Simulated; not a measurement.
## Hypothetical diamond Mg: response to strain

Consider Mg in the diamond structure (space group Fd-3m, No. 227; a = 6.8704 Å; a hypothetical phase, not in the database extracts checked; relaxed with 0.1 eV smearing). Axes: x, y, z lie along the cube axes.

Strains are applied to the cell and any free atomic positions relax.

Levels (PAW): PBE (420 eV, without spin-orbit coupling); PBEsol (420 eV, without spin-orbit coupling).

The base cell above is that of PBE; each level relaxes its own structures.

Notes on the quantities. energy relative to the base: free energy F.

| case | energy relative to the base, PBE | energy relative to the base, PBEsol |
|---|---|---|
| isotropic strain −2.15 % | +5.9 meV/atom | +6.3 meV/atom |
| isotropic strain +1.24 % | +1.8 meV/atom | +2.0 meV/atom |
| isotropic strain +3.23 % | +12 meV/atom | +12 meV/atom |
| uniaxial strain ε_zz = +5.56 % | +1.9 meV/atom | +1.9 meV/atom |

The two levels differ by at most about 0.9 meV/atom. Near ties aside, they put the cases in the same order.

No phonon test of stability was made.
